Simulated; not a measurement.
Surface: alpha-Al2O3(0001), fully hydroxylated, (sqrt3 x sqrt3)R30 cell, 3 oxygen layers, lowest OH layer fixed; cell 8.3 x 8.3 Å at 120°; about 4 Å thick over the host's atoms, 18 atoms held. Method: PBE-D3(BJ) (plane waves to 420 eV, PAW). Sampling: 1x1x1 k points. The slab states were run without spin polarisation. Results hold for this slab, coverage and mesh. All energies are electronic energies at 0 K, without vibrations. Each state was relaxed from one prepared geometry.

One H2O a cell is brought to the surface left by an earlier step (SiCl4 exchanges a ligand with a surface O-H group and HCl forms), after HCl has left. Relaxed result near the molecule:

```csv
atom,x (Å),y (Å),z (Å)
O(0),-6.451,5.473,6.113
O(3),-3.992,4.293,6.536
O(6),-1.626,5.435,6.096
O(7),-4.049,1.287,6.125
H(48),-6.415,5.312,7.069
H(54),-1.604,5.091,7.003
H(55),-4.574,2.104,6.164
H(56),-6.859,2.913,7.091
Si(a0),-3.952,4.199,8.128
Cl(a2),-3.863,2.305,8.922
Cl(a3),-5.649,5.002,9.033
Cl(a4),-2.391,5.201,9.050
O(b0),-4.273,3.682,12.093
H(b1),-4.039,3.144,11.317
H(b2),-3.466,3.683,12.631
```

**Question.** What is the adsorption energy against the free H2O and the slab before, and how much of it is dispersion?

**Answer.** -0.12 eV (negative: bound); the D3 term gives -0.07 eV of it. Its closest contacts to the rest of the cell: H(b1)...Cl(a2) 2.54 Å, H(b1)...Cl(a3) 3.36 Å, H(b1)...Si(a0) 3.36 Å.
